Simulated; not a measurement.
The parent structure is HfO$_{2}$ (space group P4_2/nmc, No. 137; a = 3.567 Å, c = 5.166 Å).

The other end (x = 1) is ZrO2 (space group P4_2/nmc, No. 137): 11.09 Å³/atom, gap 4.00 eV; this end may not be an ambient phase.

Level of theory: PBEsol (PAW, spin-orbit coupling left out).

For the base:

| Property | Result |
|---|---|
| Band gap | 4.57 eV |

It is then changed as follows: Zr replaces 75.0 % of the Hf, ordered in a cell of 12 atoms (starting symmetry Pmm2) and fully relaxed.

Tabulated Pauling electronegativity and covalent radius: Hf 1.30, 1.75 Å; Zr 1.33, 1.75 Å.

Starting cell:

```xyz
12
Lattice="-3.5777 0.0000 0.0000 0.0000 0.0000 -5.1814 0.0000 -7.1554 0.0000" Properties=species:S:1:pos:R:3 pbc="T T T"
Hf     0.0000     0.0000     0.0000
Zr     0.0000    -3.5777     0.0000
Zr    -1.7889    -5.3666    -2.5907
Zr    -1.7889    -1.7889    -2.5907
O      0.0000    -5.3666    -4.1446
O      0.0000    -1.7889    -4.1446
O      0.0000    -5.3666    -1.5539
O      0.0000    -1.7889    -1.5539
O     -1.7889     0.0000    -3.6274
O     -1.7889    -3.5777    -3.6274
O     -1.7889     0.0000    -1.0368
O     -1.7889    -3.5777    -1.0368
```

Problem. What happens to the gap character, band gap and deviation of the volume from the linear?

Solution. The gap character (in this cell's own zone, which can be folded) is indirect, k = (0.222, 0.400, 0) in the run's primitive reciprocal basis → Γ, as sampled on a Γ-centred 9 × 5 × 7 mesh (the true band edge may lie between mesh points); the band gap falls by 0.46 eV (4.57 eV → 4.11 eV); the deviation of the volume from the linear (Vegard-type) interpolation comes out as 0.0 %.

These are small ordered cells, not random alloys; other orderings at the same x differ. With Hf present, leaving out spin-orbit coupling can change the band edges. No phonon test of stability was made. This is not the structure that HfO2 has at room temperature and ambient pressure. This is not the structure that ZrO2 has at room temperature and ambient pressure. Labels are those of the standard path for the cell's own space group.
